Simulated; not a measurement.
# Response to strain in CdSe

Take CdSe in the wurtzite structure (space group P6_3mc, No. 186) as the base.

```
CdSe
1.0
    4.30194     0.00000     0.00000
   -2.15097     3.72559     0.00000
    0.00000     0.00000     7.02103
Cd Se
2 2
Cartesian
  0.00000   2.48373   0.00094
  2.15097   1.24186   3.51145
  0.00000   2.48373   2.63897
  2.15097   1.24186   6.14949
```

Cartesian axes are those of the cell as printed.

Strains are applied to the cell and any free atomic positions relax.

Computed with PBEsol/PAW, spin-orbit coupling left out.

Notes on the quantities. pressure: mean of the normal stresses, compression positive.

```json
[
 {"case": "base", "width of the top valence band": "1.75 eV", "band gap": "0.54 eV", "pressure": "0.00 GPa"},
 {"case": "uniaxial strain ε_zz = +0.60 %", "width of the top valence band": "1.74 eV", "band gap": "0.52 eV", "pressure": "-0.31 GPa"},
 {"case": "uniaxial strain ε_zz = +1.20 %", "width of the top valence band": "1.73 eV", "band gap": "0.49 eV", "pressure": "-0.61 GPa"},
 {"case": "uniaxial strain ε_zz = +1.80 %", "width of the top valence band": "1.72 eV", "band gap": "0.47 eV", "pressure": "-0.90 GPa"},
 {"case": "uniaxial strain ε_zz = +2.40 %", "width of the top valence band": "1.71 eV", "band gap": "0.45 eV", "pressure": "-1.18 GPa"},
 {"case": "uniaxial strain ε_zz = +3.00 %", "width of the top valence band": "1.71 eV", "band gap": "0.42 eV", "pressure": "-1.46 GPa"}
]
```

No phonon test of stability was made.
